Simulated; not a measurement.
## PbTe: thickness series

The reference is PbTe in the rock salt structure (space group Fm-3m, No. 225; a = 6.569 Å). Axes: x, y, z lie along the cube axes.

Free-standing slabs (2 atom(s) a layer) normal to the z axis with 15 Å of vacuum; in-plane cell held at bulk.

Levels (PAW, earlier PAW set): PBE (420 eV, no spin-orbit coupling); PBEsol (420 eV, without spin-orbit coupling).

The base cell above is that of PBE; each level relaxes its own structures.

```json
[
 {"case": "1 layer", "band gap, PBE": "0.50 eV", "band gap, PBEsol": "0.35 eV"},
 {"case": "2 layers", "band gap, PBE": "1.28 eV", "band gap, PBEsol": "1.17 eV"},
 {"case": "3 layers", "band gap, PBE": "0.90 eV", "band gap, PBEsol": "0.79 eV"},
 {"case": "4 layers", "band gap, PBE": "1.19 eV", "band gap, PBEsol": "1.05 eV"},
 {"case": "5 layers", "band gap, PBE": "0.91 eV", "band gap, PBEsol": "0.78 eV"},
 {"case": "6 layers", "band gap, PBE": "1.09 eV", "band gap, PBEsol": "0.94 eV"},
 {"case": "7 layers", "band gap, PBE": "0.90 eV", "band gap, PBEsol": "0.74 eV"}
]
```

PBE lies above PBEsol in every row, by 0.12 eV to 0.15 eV. Near ties aside, they put the cases in the same order.

With Pb and Te present, leaving out spin-orbit coupling can change the band edges. Stability against distortions was not tested.
